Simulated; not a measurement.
A self-consistent single point of ScBr₃ (P3m1, 8 atoms in the cell) with the unnamed code.

Level of theory: PBEsol, default PAW files made with PBE (plane waves; the unnamed code).

The change in words: lattice scaled by 0.98. Reference geometry:
```
CELL_PARAMETERS angstrom
      9.88894     0.00000     0.00000
     -4.94447     8.56408     0.00000
      0.00000     0.00000     3.51372
ATOMIC_POSITIONS crystal
  Sc 0.33333 0.66667 0.76423
  Sc 0.66667 0.33333 0.25000
  Br 0.21593 0.43187 0.25000
  Br 0.78407 0.56813 0.75000
  Br 0.78407 0.21593 0.75000
  Br 0.21593 0.78407 0.25000
  Br 0.56813 0.78407 0.25000
  Br 0.43187 0.21593 0.75000
```

Reference input (self-consistent single point, DFT, PBEsol, plane waves, default PAW files made with PBE): basis.ecutwfc = 420 eV; kpoints.mp_grid.grid = 2 2 6; hamiltonian.xc = pbesol; hamiltonian.pseudopotentials = {kind: paw} (the program's default PAW files); scf.occupations.method = fermi_dirac; scf.occupations.width = 0.02 eV. This run's input differs from it in these lines:

```diff
@@ -3,5 +3,5 @@
   lattice:
-    - [9.888944, 0.000000, 0.000000]
-    - [-4.944472, 8.564076, 0.000000]
-    - [0.000000, 0.000000, 3.513717]
+    - [9.691165, 0.000000, 0.000000]
+    - [-4.845583, 8.392794, 0.000000]
+    - [0.000000, 0.000000, 3.443443]
   atoms:
```

Output, abridged:

```
SCF iter   1: F=—  HF=-20654.737172 eV  |F-HF|=—  |Δ(HF+E_count)|=         —  Δρ=2.78e-3  dr2=2.88e-2  ethr=1.77e-3  ⟨swp⟩=7.4  Hψ=1419  notcnv=0
all-band conjugate gradients solve this SCF's bands
preconditioner: auto → Resta (q_TF=auto, 2.133 Å⁻¹)
SCF iter   2: F=—  HF=-20654.737635 eV  |F-HF|=—  |Δ(HF+E_count)|=   4.63e-4  Δρ=1.40e-3  dr2=5.98e-3  ethr=4.51e-5  ⟨swp⟩=2.1  Hψ=558  notcnv=0  defer=20
   [... lines left out ...]
SCF iter   5: F=—  HF=-20654.738349 eV  |F-HF|=—  |Δ(HF+E_count)|=   8.26e-5  Δρ=5.98e-5  dr2=3.07e-5  ethr=2.69e-7  ⟨swp⟩=2.1  Hψ=435  notcnv=0  defer=20
SCF iter   6: F=—  HF=-20654.738304 eV  |F-HF|=—  |Δ(HF+E_count)|=   4.49e-5  Δρ=2.51e-5  dr2=3.41e-6  ethr=4.80e-8  ⟨swp⟩=2.0  Hψ=439  notcnv=0  defer=20
SCF iter   7: F=—  HF=-20654.738308 eV  |F-HF|=—  |Δ(HF+E_count)|=   3.55e-6  Δρ=5.16e-6  dr2=1.45e-7  ethr=5.33e-9  ⟨swp⟩=2.0  Hψ=451  notcnv=0  defer=20
SCF iter   8: F=-20654.738308 eV  HF=-20654.738308 eV  |F-HF|=4.20e-8  |Δ(HF+E_count)|=   1.48e-7  Δρ=3.44e-6  dr2=6.54e-8  ethr=1.56e-10  ⟨swp⟩=10.6  Hψ=1332  notcnv=0
SCF 1 converged in 8 iterations: F = -20654.738308 eV  dr2 = 6.54e-8
Free energy (F): -20654.738308 eV
Internal energy: -20654.738308 eV  (E = F + TS)
E sigma→0 (E₀):  -20654.738308 eV
Fermi energy:    2.583464 eV
--- Forces (eV/Å), atoms counted from 1 ---
  atom   1  Sc     0.00000000     0.00000000    -0.28814073
  atom   2  Sc     0.00000000    -0.00000000     0.00105175
  atom   3  Br     0.00000001    -0.36570281     0.09687987
  atom   4  Br    -0.00000001     0.35119756    -0.00118132
  atom   5  Br     0.30414602    -0.17559877    -0.00118132
  atom   6  Br    -0.31670793     0.18285139     0.09687987
  atom   7  Br     0.31670792     0.18285141     0.09687987
  atom   8  Br    -0.30414601    -0.17559879    -0.00118132
--- Stress (GPa, compression-positive) ---
        1.410206      -0.000000       0.000000
       -0.000000       1.410206      -0.000000
        0.000000      -0.000000       1.568816
  P = ⅓ Tr σ = 1.4631 GPa (14.631 kbar)
  The stress holds the Pulay correction. Without it, at fixed plane waves, as pw.x and ABINIT print it: P = 1.4503 GPa
```

The run converged in 8 iterations. Against the reference run the free energy goes up by 4.3 meV/atom, the pressure goes from -0.72 to 1.46 GPa, the largest force goes from 0.194 to 0.378 eV/Å and the gap on the mesh goes from 2.114 to 2.099 eV.

The starting cell comes from a database of computed structures, without a prior relaxation at this level. It is a hypothetical form of ScBr₃, with chains of face-sharing ScBr₆ trigonal prisms along c; the known compound is layered (BiI₃ type), with octahedral Sc. Its lattice was rescaled by up to half a per cent. One atom was moved a little off its site on purpose. For this run, on top of that: lattice scaled by 0.98. The unnamed code's pressure includes its estimate of the finite-basis (Pulay) stress.

Keys are those of the unnamed code.
